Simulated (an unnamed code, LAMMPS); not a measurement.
## Si well of 21 atomic layers along [001] in random Si0.5Ge0.5, interfaces one step of a layer

Cell 16.85 × 16.85 × 66.01 Å, Si626Ge238, 864 atoms. Prepared with Tersoff's 1989 multicomponent potential (SiCGe.tersoff) (LAMMPS): minimisation of the atomic positions in this fixed cell, which is under tension (pressure −3.8 GPa with the potential). 

The positions were relaxed on in the same cell with PBE (pressure −1.5 GPa at the end), support functions at accuracy medium on the grid of 370 eV (unnamed code). Basis: localised support functions (accuracy medium) on a full density matrix. k-points: zone centre alone; occupations: Fermi-Dirac, 0.010 eV; spin polarisation not allowed. Spin-orbit coupling is left out.

### Question
What does DFT change in the classical atomic positions, at fixed cell?

### Answer
The energy falls by 0.3 meV an atom over 3 steps; atoms move by 0.012 Å root mean square, 0.03 Å at most.
```csv
quantity,classical minimum,after DFT steps
4-fold atoms (%),100.0,100.0
spread of bond angles (°),1.3,1.5
```
